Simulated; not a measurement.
Al on the 1x1 (0001) surface of hexagonal WC (cut with top plane W), one in a 2x2 cell, energies for each (29.6 Å²). Energies are against an atom of fcc Al, without zero-point or thermal terms; each row is named by its start.

Host crystal: hexagonal WC, a metal or without a clear band gap (PBE).

All values below come from PBE (plane waves to 420 eV, PAW).

Slab: 29 atoms, 8.4 Å thick at the start under the adsorbate (thin: gaps and levels are the slab's own); k 6x6x1, smearing 0.1 eV, dipole-corrected; 12 atoms held, the rest relaxed; each run with such symmetry as its start has; no spin, no spin-orbit, no U, no dispersion correction.

A negative adsorption energy means that the adsorbate is more stable on the surface than in its reference. Starts that drift may end in the same place. Heights count from the host atoms within 0.3 Å of the top one.

```tsv
starting site	E_ads (eV)	height (Å)	nearest host atom (Å)	bonded to	Δ work function (eV)	lateral drift (Å)
top W	0.78	2.58	W 2.59	W	?	0.0
over C at depth 1.4 Å	0.31	2.10	W 2.71	3 W	-0.50	0.0
hollow W-W-W	0.30	2.12	W 2.71	3 W	-0.67	0.0
bridge W-W (span 2.9 Å)	0.30	2.12	W 2.71	3 W	-0.67	0.8
```

What belongs in the gaps?


- top W, Δ work function (eV): -0.95
